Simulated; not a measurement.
**Pressure series in LaWN3**

Consider LaWN₃ (space group R-3c, No. 167; a cell from a computed database, its experimental status unchecked).

```xyz
10
Lattice="2.8167 1.6262 4.5389 -2.8167 1.6262 4.5389 0.0000 -3.2525 4.5389" Properties=species:S:1:pos:R:3 pbc="T T T"
La     0.0000     0.0000    10.2126
La     0.0000     0.0000     3.4042
W      0.0000     0.0000     0.0000
W      0.0000     0.0000     6.8084
N     -1.2659     1.0598     5.6737
N      1.2659    -1.0598     7.9432
N     -0.2849    -1.6262     5.6737
N      0.2849     1.6262     7.9432
N      1.5508     0.5664     5.6737
N     -1.5508    -0.5664     7.9432
```

This is the centrosymmetric, nonpolar perovskite form; the known ground state of LaWN₃ is the polar R3c phase. Cell and atoms are relaxed at each pressure within R-3c, so the polar distortion can't appear.

Calculations: DFT with PBEsol, PAW potentials and a 420 eV plane-wave cutoff, scalar-relativistic without spin-orbit coupling.

```json
[
 {"P (GPa)": "-1.98", "V (Å³/atom)": "12.573"},
 {"P (GPa)": "-0.98", "V (Å³/atom)": "12.523"},
 {"P (GPa)": "0.29", "V (Å³/atom)": "12.460"},
 {"P (GPa)": "0.70", "V (Å³/atom)": "12.441"},
 {"P (GPa)": "1.49", "V (Å³/atom)": "12.403"},
 {"P (GPa)": "3.00", "V (Å³/atom)": "12.332"},
 {"P (GPa)": "5.00", "V (Å³/atom)": "12.242"},
 {"P (GPa)": "7.50", "V (Å³/atom)": "12.134"},
 {"P (GPa)": "10.00", "V (Å³/atom)": "12.030"}
]
```

Task: Fit a third-order Birch–Murnaghan equation of state.

Result: Least squares on P(V) = (3B₀/2)[(V₀/V)^(7/3) − (V₀/V)^(5/3)]·[1 + (3/4)(B₀′ − 4)((V₀/V)^(2/3) − 1)] gives V₀ = 12.47 Å³/atom, B₀ = 256 GPa and B₀′ = 4.2.

Load acts through the strain it causes; cell and atoms are relaxed under it. Whether these cells are dynamically stable was not tested. Competing high-pressure phases were not computed. All final runs are without spin polarisation.
